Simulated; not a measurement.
**BP, response to strain**

Start from BP in the zinc blende structure (space group F-43m, No. 216; a = 4.5484 Å). Axes: x, y, z lie along the cube axes.

Strains are applied to the cell and any free atomic positions relax; under biaxial strain the out-of-plane vector relaxes too.

Calculations: PBE (PAW; 420 eV plane waves; spin-orbit coupling left out).

Candidates:
(a) biaxial strain +2.50 %, plane normal [001], relaxed out of plane
(b) biaxial strain +1.00 %, plane normal [001], relaxed out of plane
(c) biaxial strain +1.50 %, plane normal [001], relaxed out of plane
(d) biaxial strain +2.00 %, plane normal [001], relaxed out of plane

**Question.** Order them by out-of-plane strain, lowest first.

**Answer.** (a) biaxial strain +2.50 %, plane normal [001], relaxed out of plane (-1.08 %), (d) biaxial strain +2.00 %, plane normal [001], relaxed out of plane (-0.86 %), (c) biaxial strain +1.50 %, plane normal [001], relaxed out of plane (-0.65 %), (b) biaxial strain +1.00 %, plane normal [001], relaxed out of plane (-0.43 %)

Stability against distortions was not tested.
